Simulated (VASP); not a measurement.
# GaAs: energy against strain

GaAs (zinc blende, F-43m, 22.629 Å³/atom at zero strain, cube axes along x, y and z) under an equal strain ε along x and y, with z held. PBEsol in VASP (plane waves, PAW), 480 eV, 10×10×10 Γ-centred mesh, Gaussian smearing 0.05 eV; ions are relaxed within the symmetry of each cell.

Here s stands for strain and y for E less E0.

| strain (%) | E less E0 (meV/atom) |
|---|---|
| -3.00 | ? |
| -1.50 | 6.33 |
| -1.00 | 3.01 |
| -0.50 | 0.91 |
| 0.00 | 0.00 |
| 0.50 | 0.22 |
| 1.00 | 1.53 |
| 1.50 | 3.89 |

Using a parabola, estimate the missing y at s = -3.00 from the other rows, showing the fit.

Least squares gives y = -0.002 - 0.7836·s + 2.2719·s². Residuals (row less fit): 0.045, -0.044, -0.048, 0.002, 0.046, 0.044, -0.044; standard error 0.055 (degrees of freedom: 4). Twice the quadratic coefficient over the volume, 2 × 2.2719 meV × 10⁴ × 0.1602 / 22.629 Å³, is the elastic constants 2(C11 + C12) = 322 ± 3 GPa. The linear term shows that the cell taken as zero strain is slightly compressed: the lowest energy lies at a small positive strain. At the withheld row, y = -0.002 - 0.7836 × (-3.0) + 2.2719 × (-3.0)² = 22.796 meV/atom. The calculation gives 24.05 meV/atom, 1.254 meV/atom above the prediction (5.2 % of the range of y in the table). The row lies outside the fitted rows, so this is an extrapolation. From the scatter of the fitted rows alone, a prediction at this place has a standard error of 0.211 meV/atom, so the miss is 5.9 times that.

One order more, fitted to all 13 runs of the series, follows each within 0.01, so the miss is the next term of a smooth law. Rows are the converged runs of the series near zero and its far end; series whose fitted rows scatter by over a few per cent of the range, as at a crossing or softening among them, aren't shown in this form. Most that stay on the fit to the last digits aren't either.
